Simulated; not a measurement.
Take BAs in the zinc blende structure (space group F-43m, No. 216; a = 4.809 Å) as the base. Axes: x, y, z lie along the cube axes.

(Cell as relaxed with PBE.)

Levels (PAW, earlier PAW set): PBE (420 eV, no spin-orbit coupling); r2SCAN (500 eV, no SOC).

Each level relaxes its own structure.

```json
[
 {"base": "volume per atom", "PBE": "13.91 Å³", "r2SCAN": "13.67 Å³"},
 {"base": "lattice parameter a", "PBE": "4.809 Å", "r2SCAN": "4.783 Å"},
 {"base": "band gap", "PBE": "1.21 eV", "r2SCAN": "1.38 eV"}
]
```

Modification: the symmetric strain tensor [0.0133 0.0059 0.0000; 0.0059 0.0018 -0.0059; 0.0000 -0.0059 0.0074], atoms relaxed at fixed cell.

```json
[
 {"quantity": "valley order (the lowest conduction-band minima on the path, energy above the VBM, named in the base's zone)", "PBE": "a point along [010], about 1.1 Å⁻¹ from Γ 1.08 eV; a point along [001], about 1.1 Å⁻¹ from Γ 1.13 eV; a point along [100], about 1.0 Å⁻¹ from Γ 1.21 eV; L along [1-1-1] 2.21 eV", "r2SCAN": "(withheld)"},
 {"quantity": "hole mass (principal values)", "PBE": "0.13, 0.27, 0.69 mₑ (at Γ)", "r2SCAN": "(withheld)"},
 {"quantity": "smallest direct gap", "PBE": "2.99 eV", "r2SCAN": "(withheld)"}
]
```

Question: Predict the r2SCAN column.

Answer: 
- valley order (the lowest conduction-band minima on the path, energy above the VBM, named in the base's zone), r2SCAN: a point along [010], about 1.0 Å⁻¹ from Γ 1.24 eV; a point along [001], about 1.0 Å⁻¹ from Γ 1.30 eV; a point along [100], about 1.1 Å⁻¹ from Γ 1.38 eV; L along [1-1-1] 2.56 eV
- hole mass (principal values), r2SCAN: 0.12, 0.25, 0.64 mₑ (at Γ)
- smallest direct gap, r2SCAN: 3.16 eV

Both order the valleys alike; PBE's smallest direct gap lies 0.17 eV below r2SCAN's. Neither level is exact; r2SCAN is the comparison here, not a measurement.

Valley positions are those of the nearest sampled points on the band path, so differences of 0.1 Å⁻¹ between the levels are not resolved. Effective masses come from finite differences of ±0.01 Å⁻¹. Stability against distortions was not tested.
